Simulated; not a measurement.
Starting geometry of a relaxation of a model of amorphous Si₂₄O₅₁Al₂, as a machine-learned potential (CHGNet) left it. It is a model cell: composition and starting density were chosen by hand, and all elements were melted together.

```xyz
77
Lattice="10.4588 0.0000 0.0000 0.0000 10.4588 0.0000 0.0000 0.0000 10.4588" Properties=species:S:1:pos:R:3 pbc="T T T"
Si     3.7702     5.1768     2.3271
Si     4.1169     3.1805     6.1611
Si     4.0828    10.2054     3.0668
Si    10.1749     9.5321     8.2740
Si     7.0872     3.9383     6.0098
Si     3.0234     6.1194     5.0487
Si     7.5578     6.1110     3.8627
Si     7.6910     8.1257     7.9297
Si     1.0885     3.7521     2.9820
Si     2.0170     1.4732     4.3278
Si     3.6745     6.1037     7.4374
Si     0.0989     6.9391     3.9623
Si     0.6582     1.9655     8.6912
Si    10.3437     5.9364     1.1701
Si     6.5329     5.4176     8.6469
Si     9.6005     2.8999     0.7001
Si     1.6168     7.2595     9.4192
Si     6.9886     9.3007     3.5641
Si     3.9297     7.9892     0.8821
Si     4.9330     2.3358     1.3988
Si     7.5786     5.1307     0.9396
Si     5.7282     9.7614     9.4106
Si     3.8344     1.7146     8.9658
Si     9.1245     9.0887     5.5411
O      7.4804     9.7918     2.1330
O      7.0136     7.6390     3.6900
O     10.3835     4.2008     1.7237
O      0.2705     2.7447     7.3451
O      6.4028     5.2580    10.2743
O      4.1000     6.3972     1.3019
O      9.1929     1.4899     1.2970
O      2.5871     8.0573    10.4229
O      4.5477     3.7920     2.0857
O     10.2224     8.4158     4.5179
O      3.6141     7.1620     6.1725
O      0.2235     2.9066     9.9705
O      4.0265     5.7857     3.8492
O      8.4104     3.0958     5.6766
O      3.6667     8.8667     2.2194
O      3.3693     4.8080     6.2671
O      8.7897     6.2502     0.8596
O      8.2924     3.7787     0.3874
O      8.8124     8.8629     8.8523
O      4.2042     2.6852     7.6853
O      5.0316     5.8922     8.1983
O      2.2332     1.6165     8.9031
O      2.4250     6.2462     8.4160
O      8.2249     8.0009     6.3895
O     10.0200     9.8312     6.6759
O      0.8607     8.3780     8.5314
O      5.4552     9.8360     3.8821
O      0.3986     3.9234     4.4123
O      0.5961     1.3433     5.0432
O      6.4975     2.1022     1.5735
O      4.4835     0.2252     8.8372
O      2.8300     0.0796     4.0719
O      6.8646     0.2131    10.0607
O      5.1464     8.5994    10.4546
O      8.0184     9.9308     4.7013
O      7.6019     6.5971     8.4360
O      7.1247     5.2375     2.5104
O      4.3580     2.4504    10.3174
O     10.4187     0.5018     8.9681
O      0.7120     6.1862    10.2724
O      5.6221     3.2520     5.5810
O      2.1732     4.8282     2.3973
O      1.4733     6.4175     4.7400
O      0.4492     6.8933     2.3566
O      6.2758     8.9131     8.0981
O      1.7429     2.2700     2.8690
O      9.1921     6.0617     4.0745
O      6.9734     5.3709     5.1899
O      4.1905     1.0453     2.0913
O      3.0865     2.4413     5.1871
O      6.9578     4.1981     7.6534
Al    10.1629     2.7612     5.6657
Al     7.5462     0.7575     1.1353
```

Computed with PBE, scalar-relativistic without spin-orbit coupling (plane waves to 420 eV, PAW). Sampling: the zone centre alone; Fermi-Dirac width 0.02 eV; no spin polarisation. The cell may change its shape at fixed volume.

Bonds are counted up to Si-Si 2.60 Å, Si-O 2.00 Å, Si-Al 2.55 Å, O-O 1.58 Å, O-Al 2.24 Å, Al-Al 2.66 Å. Two cations that share two anions don't count as bonded, nor two that share one unless they lie closer than Si-Si 2.38 Å, Si-Al 2.48 Å, Al-Al 2.59 Å.

Q: What does the relaxation do?

A: The energy falls by 5 meV/atom in 14 steps, and the largest force component goes from 0.33 to 0.023 eV/Å. The calculation finished and met its thresholds. Stress components of up to 0.5 GPa stay. Mean coordination at one set of cut-offs (metal atoms count anions alone where O, N, F or Cl are present): Si 4.00 to 4.00, O 2.04 to 2.04, Al 4.00 to 4.00.

Q: Which 12 atoms move most, and how (Å, apart from the cell's own change and a common shift)?

A: 
```json
[
 {"atom": "O46", "dx": "0.03", "dy": "0.29", "dz": "0.24"},
 {"atom": "O36", "dx": "-0.25", "dy": "0.02", "dz": "-0.14"},
 {"atom": "O45", "dx": "0.10", "dy": "0.14", "dz": "-0.19"},
 {"atom": "O63", "dx": "0.23", "dy": "-0.01", "dz": "-0.09"},
 {"atom": "O54", "dx": "0.00", "dy": "-0.09", "dz": "0.19"},
 {"atom": "O35", "dx": "-0.21", "dy": "0.04", "dz": "0.00"},
 {"atom": "O62", "dx": "0.17", "dy": "0.11", "dz": "0.01"},
 {"atom": "O42", "dx": "-0.15", "dy": "-0.05", "dz": "0.09"},
 {"atom": "O47", "dx": "0.12", "dy": "-0.07", "dz": "0.09"},
 {"atom": "O28", "dx": "0.14", "dy": "0.04", "dz": "-0.07"},
 {"atom": "O61", "dx": "-0.06", "dy": "0.13", "dz": "-0.06"},
 {"atom": "O55", "dx": "-0.08", "dy": "0.01", "dz": "0.13"}
]
```
